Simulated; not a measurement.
Defect migration in hcp Zn: Zn vacancy, neutral cell. These are PBE, PAW (plane waves to 420 eV) values and carry that method's errors.

36-site cell at the relaxed PBE lattice, a 2×2×2 k-point mesh shifted by half a step along c, smearing 0.10 eV, spin-restricted, no finite-size correction. No zero-point or tunnelling terms. Forms of the defect that were not tried may lie lower.

Barriers: single points on a 4×4×3 k-point mesh shifted by half a step along c at the bands' geometries (they differ from the bands' own by up to 0.12 eV, and are uncertain by about as much).

The step: a nearby Zn atom hops onto the vacant site. Atoms about the jump, Cartesian Å from the middle of the jump, before and after:

```json
[
 {"atom": "Zn1", "x0": "-0.64", "y0": "1.11", "z0": "0.00", "x1": "0.64", "y1": "-1.11", "z1": "0.00"},
 {"atom": "Zn2", "x0": "-1.95", "y0": "-1.16", "z0": "0.00", "x1": "-1.98", "y1": "-1.11", "z1": "0.00"},
 {"atom": "Zn3", "x0": "1.94", "y0": "1.11", "z0": "0.00", "x1": "1.93", "y1": "1.13", "z1": "0.00"},
 {"atom": "Zn4", "x0": "0.65", "y0": "0.36", "z0": "2.35", "x1": "0.63", "y1": "0.38", "z1": "2.35"},
 {"atom": "Zn5", "x0": "0.65", "y0": "0.36", "z0": "-2.35", "x1": "0.63", "y1": "0.38", "z1": "-2.35"},
 {"atom": "Zn6", "x0": "-1.97", "y0": "0.36", "z0": "-2.46", "x1": "-1.98", "y1": "0.38", "z1": "-2.36"},
 {"atom": "Zn7", "x0": "-0.66", "y0": "-1.91", "z0": "-2.36", "x1": "-0.67", "y1": "-1.89", "z1": "-2.46"},
 {"atom": "Zn8", "x0": "-0.66", "y0": "-1.91", "z0": "2.37", "x1": "-0.67", "y1": "-1.89", "z1": "2.46"},
 {"atom": "Zn9", "x0": "-1.97", "y0": "0.36", "z0": "2.46", "x1": "-1.98", "y1": "0.38", "z1": "2.37"},
 {"atom": "Zn10", "x0": "-3.31", "y0": "1.13", "z0": "0.00", "x1": "-3.27", "y1": "1.13", "z1": "0.00"},
 {"atom": "Zn11", "x0": "-0.66", "y0": "-3.39", "z0": "0.00", "x1": "-0.67", "y1": "-3.43", "z1": "0.00"},
 {"atom": "Zn12", "x0": "0.65", "y0": "3.42", "z0": "0.00", "x1": "0.62", "y1": "3.39", "z1": "0.00"},
 {"atom": "Zn13", "x0": "3.25", "y0": "-1.16", "z0": "0.00", "x1": "3.29", "y1": "-1.15", "z1": "0.00"}
]
```

Question: Give the saddle-point geometry and the barrier.

Answer: 
```csv
atom,x,y,z
Zn1,-0.14,-0.08,-0.01
Zn2,-2.24,-1.29,-0.01
Zn3,1.96,1.14,-0.01
Zn4,0.68,0.39,2.52
Zn5,0.68,0.39,-2.55
Zn6,-1.94,0.39,-2.31
Zn7,-0.63,-1.87,-2.32
Zn8,-0.63,-1.87,2.30
Zn9,-1.94,0.39,2.30
Zn10,-3.30,1.12,-0.01
Zn11,-0.68,-3.41,-0.01
Zn12,0.54,3.33,-0.01
Zn13,3.15,-1.20,-0.01
```
It lies 0.39 eV above the start and 0.39 eV above the end. The saddle point's order was not checked, and it lies on a symmetry element of the cell, where a band can be held.
